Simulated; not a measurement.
```yaml
crystal:
  lattice:
    - [17.50000, 0.00000, 0.00000]
    - [0.00000, 16.50000, 0.00000]
    - [0.00000, 0.00000, 6.50348]
  atoms:
    - { symbol: Ir, position: [0.33020, 0.50000, 0.67630] }
    - { symbol: Ir, position: [0.37079, 0.42090, 0.99994] }
    - { symbol: Ir, position: [0.37079, 0.57910, 0.99994] }
    - { symbol: Ir, position: [0.41509, 0.34400, 0.32356] }
    - { symbol: Ir, position: [0.39541, 0.50000, 0.33981] }
    - { symbol: Ir, position: [0.41509, 0.65600, 0.32356] }
    - { symbol: Ir, position: [0.44765, 0.40381, 0.66011] }
    - { symbol: Ir, position: [0.44765, 0.59619, 0.66011] }
    - { symbol: Ir, position: [0.50000, 0.34178, 0.00000] }
    - { symbol: Ir, position: [0.50000, 0.50000, 0.00000] }
    - { symbol: Ir, position: [0.50000, 0.65822, 0.00000] }
    - { symbol: Ir, position: [0.55235, 0.40381, 0.33989] }
    - { symbol: Ir, position: [0.55235, 0.59619, 0.33989] }
    - { symbol: Ir, position: [0.58491, 0.34400, 0.67644] }
    - { symbol: Ir, position: [0.60459, 0.50000, 0.66019] }
    - { symbol: Ir, position: [0.58491, 0.65600, 0.67644] }
    - { symbol: Ir, position: [0.62921, 0.42090, 0.00006] }
    - { symbol: Ir, position: [0.62921, 0.57910, 0.00006] }
    - { symbol: Ir, position: [0.66980, 0.50000, 0.32370] }
```

Calculation: PBE (plane waves to 420 eV, PAW). Mesh 1×1×10. No spin polarisation, so a magnetic state wasn't tested. Periodic along z alone, with about 11 Å of vacuum beside it. A model structure. It keeps the symmetry and period of its start, so it need not be a minimum against all distortions. Values not marked SOC lack spin–orbit coupling. Buckling under compression is shut out by symmetry and the short period.

Problem. Say what this body is, and give its properties.

Solution. Bare Ir wire along [111], 19 atoms a period. An idealised model, cut from the bulk lattice.
| Item | Result |
|---|---|
| largest distance between nuclei across the axis | 5.94 Å |
| energy over the bulk Ir | +1480 meV/atom |
| PBE gap | none (under 0.01 eV) |
| crossings of the Fermi level between Γ and the zone edge (49 points) | 1, each for both spins (ideal conductance 1 × 2e²/h) |
| work function (PBE) | 4.86 eV |
| axial stiffness dF/dε | 199 nN |
